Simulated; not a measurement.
Step 7 of the relaxation of O interstitial started as a split pair with O in beta Ga2O3, charge 0: positions (Å) and forces (eV/Å). All values below come from PBE, PAW (plane waves to 420 eV). Γ-point k-points, no spin polarisation. The relaxation began from host sites, with small random moves. Other starts of this defect can end lower.

```
161
Lattice="12.4550 0.0000 0.0019 0.0000 12.3337 0.0000 -2.7845 0.0000 11.4200" Properties=species:S:1:pos:R:3:forces:R:3 pbc="T T T"
Ga    -0.0445    -0.0036     4.5532    0.0226    0.0063   -0.0035
Ga     1.4374     1.6115     1.9320   -0.0275    0.0851    0.0526
Ga     3.2787     0.0018     3.9263   -0.0007    0.0063    0.0006
Ga     4.7410     1.5186     1.1400    0.0060   -0.0225    0.0085
Ga     6.2233     1.5404     4.5440    0.0037   -0.0069    0.0023
Ga     7.7262    -0.0016     1.7886   -0.0040   -0.0028   -0.0085
Ga     9.4907     1.5421     3.9144   -0.0029   -0.0081   -0.0072
Ga    11.0329     0.0030     1.1879   -0.0187   -0.0129    0.0058
O     -1.0280     1.5468     4.2683    0.0121   -0.0055   -0.0002
O      1.3460    -0.0006     3.3000    0.0134   -0.0246    0.1100
O      3.4055     1.5474     2.4983   -0.0645   -0.0139   -0.0376
O      2.9665     1.5510     5.0863    0.0012   -0.0027    0.0126
O      5.7777    -0.0023     1.4681   -0.0190   -0.0099   -0.0080
O      5.2261    -0.0002     4.2435    0.0022    0.0013    0.0050
O      8.0869     1.5387     0.6235   -0.0011    0.0075   -0.0044
O      7.5799     1.5387     3.2239   -0.0055    0.0030    0.0141
O      9.6523    -0.0016     2.4900   -0.0118   -0.0023    0.0117
O      9.1562    -0.0027     5.0884    0.0036   -0.0030   -0.0014
O     11.9701     1.5749     1.5363   -0.0419    0.0358   -0.0026
Ga    -1.3364     0.0381    10.0775    0.0326    0.0055   -0.0201
Ga     0.1829     1.5324     7.4706   -0.0136    0.0131    0.0107
Ga     1.9657    -0.0169     9.5769   -0.0153   -0.0120    0.0113
Ga     3.4699     1.5438     6.8666   -0.0054    0.0018    0.0044
Ga     4.8428     1.5435    10.2432   -0.0192   -0.0059    0.0229
Ga     6.3903    -0.0014     7.5096    0.0041    0.0035   -0.0055
Ga     8.1308     1.5466     9.6359    0.0140    0.0059    0.0108
Ga     9.6611    -0.0041     6.8726    0.0014    0.0066   -0.0134
O     -2.3816     1.5548     9.9463    0.0487   -0.0036    0.0355
O      0.5202    -0.0073     6.2988   -0.0142    0.0073    0.0127
O      0.0435    -0.0105     8.8095    0.0411    0.0041   -0.0470
O      2.0963     1.5522     8.1482   -0.0150   -0.0113   -0.0020
O      1.7794     1.5627    10.7127   -0.0375   -0.0592    0.0417
O      4.4576    -0.0030     7.1577   -0.0083    0.0021   -0.0057
O      3.8981    -0.0190     9.9083    0.0201   -0.0054   -0.0051
O      6.7253     1.5410     6.3341    0.0018    0.0011   -0.0087
O      6.2277     1.5394     8.9381    0.0090    0.0023   -0.0089
O      8.3094    -0.0027     8.2026   -0.0087   -0.0065   -0.0114
O      7.8041    -0.0004    10.8060   -0.0030   -0.0066    0.0139
O     10.6686     1.5317     7.1798    0.0084    0.0015   -0.0185
Ga    -0.0381     3.0897     4.5650   -0.0141    0.0001    0.0010
Ga     1.5122     4.6407     1.8056    0.0066   -0.0009   -0.0253
Ga     3.3008     3.0898     3.9269    0.0063    0.0200    0.0072
Ga     4.8079     4.6121     1.1782   -0.0088    0.0188   -0.0265
Ga     6.2302     4.6292     4.5525    0.0007    0.0003    0.0036
Ga     7.7150     3.0744     1.7963    0.0144   -0.0040   -0.0045
Ga     9.4923     4.6216     3.9219    0.0039    0.0003   -0.0058
Ga    10.9968     3.1102     1.1835   -0.0009   -0.0289   -0.0058
O     -1.0175     4.6316     4.2526    0.0092   -0.0015   -0.0008
O      1.8366     3.0849     0.6699    0.0028   -0.0282    0.0250
O      1.3462     3.1056     3.2725   -0.0113   -0.0208   -0.0086
O      3.4363     4.6263     2.4953   -0.0026   -0.0115    0.0029
O      2.9514     4.6282     5.0968   -0.0046   -0.0056    0.0001
O      5.7723     3.0569     1.4784    0.0086    0.0085    0.0006
O      5.2361     3.0883     4.2547   -0.0028   -0.0020   -0.0019
O      8.0909     4.6200     0.6354   -0.0030    0.0006   -0.0029
O      7.5789     4.6272     3.2287   -0.0002   -0.0019    0.0039
O      9.6383     3.0944     2.4962   -0.0071    0.0099    0.0125
O      9.1629     3.0808     5.0993   -0.0003    0.0065    0.0036
O     12.0220     4.6347     1.4848   -0.0008   -0.0011    0.0051
Ga    -1.3545     3.0774    10.2756   -0.0021   -0.0245    0.0105
Ga     0.1396     4.6239     7.5212   -0.0009   -0.0074    0.0107
Ga     1.9529     3.1033     9.5862   -0.0243    0.0096   -0.0059
Ga     3.4472     4.6264     6.8854   -0.0049    0.0056    0.0081
Ga     4.8763     4.6339    10.2500    0.0102    0.0025    0.0059
Ga     6.3904     3.0852     7.5077    0.0011   -0.0039   -0.0008
Ga     8.1526     4.6282     9.6292   -0.0087   -0.0063    0.0091
Ga     9.6647     3.0730     6.8898    0.0094   -0.0098   -0.0100
O     -2.3623     4.6175     9.9657   -0.0141   -0.0008   -0.0051
O      0.4830     3.0937     6.3399    0.0010   -0.0089   -0.0074
O      0.0039     3.0729     8.9509    0.0013   -0.0122   -0.0043
O      2.0730     4.6288     8.1922    0.0119   -0.0052   -0.0050
O      1.5661     4.6188    10.7958    0.0027    0.0080    0.0084
O      4.4553     3.0913     7.1657   -0.0059   -0.0034   -0.0051
O      3.8948     3.1054     9.9154    0.0181    0.0118   -0.0078
O      6.7315     4.6298     6.3392   -0.0004    0.0020   -0.0038
O      6.2389     4.6370     8.9373    0.0033    0.0064   -0.0094
O      8.3010     3.0830     8.2028   -0.0082   -0.0018   -0.0073
O      7.7811     3.0920    10.8000    0.0028    0.0071    0.0056
O     10.6560     4.6204     7.1833    0.0013   -0.0039   -0.0035
Ga    -0.0064     6.1633     4.5493   -0.0072   -0.0014   -0.0004
Ga     1.5216     7.6870     1.7956    0.0097   -0.0091   -0.0132
Ga     3.2899     6.1636     3.9252    0.0097    0.0029   -0.0040
Ga     4.8098     7.7049     1.1772   -0.0081    0.0001   -0.0074
Ga     6.2335     7.7057     4.5526    0.0053   -0.0041   -0.0003
Ga     7.7417     6.1632     1.8017    0.0083   -0.0007   -0.0070
Ga     9.4972     7.7042     3.9198    0.0026    0.0014   -0.0070
Ga    11.0282     6.1738     1.1835    0.0000   -0.0089   -0.0029
O     -1.0123     7.6979     4.2497   -0.0003   -0.0006   -0.0047
O      1.8759     6.1641     0.6264   -0.0017   -0.0016   -0.0110
O      1.3615     6.1666     3.2337   -0.0001   -0.0039   -0.0081
O      3.4390     7.7088     2.4940   -0.0009    0.0009    0.0063
O      2.9531     7.7019     5.0985   -0.0037    0.0025   -0.0059
O      5.7998     6.1598     1.4746    0.0011   -0.0026    0.0042
O      5.2305     6.1685     4.2563   -0.0023    0.0026    0.0023
O      8.0980     7.7047     0.6315   -0.0038   -0.0010   -0.0033
O      7.5823     7.7046     3.2273   -0.0015   -0.0028    0.0101
O      9.6598     6.1680     2.4908   -0.0054   -0.0024    0.0124
O      9.1585     6.1644     5.0934   -0.0015   -0.0020   -0.0007
O     12.0325     7.7089     1.4807   -0.0017    0.0026    0.0086
Ga    -1.3787     6.1667    10.2459    0.0138    0.0127    0.0296
Ga     0.1445     7.7028     7.5173   -0.0056   -0.0027    0.0083
Ga     1.9163     6.1619     9.6399   -0.0074   -0.0010    0.0120
Ga     3.4451     7.7048     6.8892    0.0012   -0.0047    0.0119
Ga     4.8670     7.6979    10.2492    0.0077   -0.0015    0.0098
Ga     6.3894     6.1671     7.5140   -0.0067    0.0004    0.0036
Ga     8.1533     7.7112     9.6278    0.0010    0.0021    0.0129
Ga     9.6622     6.1632     6.8801    0.0037    0.0006   -0.0047
O     -2.3597     7.7195     9.9619   -0.0040   -0.0027    0.0021
O      0.4826     6.1625     6.3397    0.0010    0.0007   -0.0016
O     -0.0077     6.1612     8.9393    0.0042    0.0052   -0.0019
O      2.0734     7.6980     8.1966    0.0073    0.0076    0.0006
O      1.5623     7.7014    10.7982   -0.0013   -0.0010   -0.0029
O      4.4431     6.1661     7.1843    0.0059    0.0004    0.0004
O      3.8613     6.1641     9.9553   -0.0016    0.0035   -0.0035
O      6.7316     7.7066     6.3407   -0.0006   -0.0017    0.0000
O      6.2367     7.7053     8.9412    0.0001   -0.0017   -0.0130
O      8.3125     6.1691     8.2055   -0.0067    0.0007    0.0004
O      7.7972     6.1714    10.8014   -0.0001    0.0078   -0.0013
O     10.6599     7.7049     7.1770   -0.0014   -0.0007   -0.0065
Ga    -0.0337     9.2393     4.5616   -0.0161   -0.0017    0.0234
Ga     1.4682    10.6953     1.9324   -0.0184   -0.0243    0.0260
Ga     3.3064     9.2367     3.9326    0.0160   -0.0155    0.0034
Ga     4.7820    10.7934     1.1457    0.0038    0.0338   -0.0170
Ga     6.2259    10.7956     4.5443    0.0042   -0.0019   -0.0008
Ga     7.7309     9.2482     1.7970    0.0115    0.0057   -0.0066
Ga     9.4923    10.7882     3.9133   -0.0052    0.0075   -0.0087
Ga    11.0129     9.2383     1.1827   -0.0025    0.0189   -0.0010
O     -1.0257    10.7794     4.2645    0.0039    0.0027    0.0014
O      1.8599     9.2481     0.6534    0.0018    0.0233   -0.0083
O      1.3552     9.2225     3.2695    0.0121    0.0200   -0.0167
O      3.4165    10.7958     2.4749   -0.0345    0.0168   -0.0174
O      2.9702    10.7796     5.0837    0.0010   -0.0027   -0.0181
O      5.7899     9.2544     1.4725    0.0064   -0.0112    0.0054
O      5.2391     9.2467     4.2492   -0.0072   -0.0007   -0.0013
O      8.0940    10.7865     0.6272   -0.0055   -0.0020   -0.0051
O      7.5806    10.7904     3.2228    0.0085   -0.0043    0.0080
O      9.6492     9.2376     2.4912   -0.0071   -0.0033    0.0191
O      9.1626     9.2455     5.0932    0.0012   -0.0056    0.0038
O     11.9889    10.7721     1.5405   -0.0160    0.0196   -0.0129
Ga    -1.3526     9.2594    10.2616   -0.0006    0.0089    0.0088
Ga     0.1742    10.7909     7.4719   -0.0016   -0.0179    0.0144
Ga     1.9372     9.2279     9.6042   -0.0070    0.0065    0.0143
Ga     3.4662    10.7866     6.8695   -0.0020   -0.0012    0.0233
Ga     4.8704    10.7744    10.2428   -0.0168    0.0071    0.0243
Ga     6.3926     9.2501     7.5110   -0.0011    0.0001   -0.0015
Ga     8.1582    10.7994     9.6307    0.0059   -0.0064    0.0009
Ga     9.6659     9.2496     6.8827    0.0091    0.0041   -0.0196
O     -2.3346    10.8136     9.9543    0.0316    0.0296    0.0417
O      0.4917     9.2353     6.3357    0.0004    0.0077   -0.0202
O      0.0006     9.2442     8.9356    0.0081    0.0092    0.0018
O      2.0970    10.7732     8.1643   -0.0091    0.0071   -0.0077
O      1.6422    10.7590    10.7449   -0.0068    0.0124    0.0002
O      4.4526     9.2409     7.1710   -0.0030   -0.0005   -0.0048
O      3.8798     9.2321     9.9355    0.0048   -0.0101   -0.0033
O      6.7271    10.7902     6.3331    0.0010   -0.0029   -0.0021
O      6.2405    10.7842     8.9352    0.0125   -0.0010   -0.0062
O      8.3124     9.2517     8.2046   -0.0068    0.0113   -0.0042
O      7.8092     9.2571    10.7967   -0.0026    0.0025    0.0068
O     10.6667    10.7912     7.1692    0.0076    0.0015   -0.0012
O      1.4271    -0.0336     0.8190    0.4579    0.1801   -0.1297
O      2.7024     0.3595     0.0860   -0.3487   -0.2172   -0.0695
```

The cell's energy here lies 0.065 eV above the relaxed end, reached after 12 steps.
